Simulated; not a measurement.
## A computed series for Ge: alloy series

Base system: Ge in the diamond structure (space group Fd-3m, No. 227; a = 5.676 Å).

The other end (x = 1) is Sn in the diamond structure (space group Fd-3m, No. 227): 34.97 Å³/atom, gap zero.

Sn replaces a fraction x of Ge; each row is one arrangement (x, atoms in the cell, starting space group or random), fully relaxed.

Levels (PAW): PBEsol (420 eV, without spin-orbit coupling); r2SCAN (500 eV, no spin-orbit coupling).

Pressures by level, all at the geometries relaxed with PBEsol:

```tsv
case	PBEsol	r2SCAN
base	0.0 GPa	0.0 GPa
x(Sn) = 0.375, 8 atoms, Cm	0.0 GPa	0.3 GPa
x(Sn) = 0.5, 8 atoms, C2/m	0.0 GPa	0.4 GPa
```

Single points use the geometry relaxed with PBEsol. Their cutoffs differ, which shifts pressures a little. Each cell is one ordered arrangement of few atoms, which overstates ordering effects compared with a random alloy. Whether these cells are dynamically stable was not tested. The final runs are not spin-polarised. Gaps under 0.05 eV, about the width of the smearing, are given as zero. A zero or small gap of Ge, SnGe and Sn3Ge5 can be the functional's error rather than a property of the material.
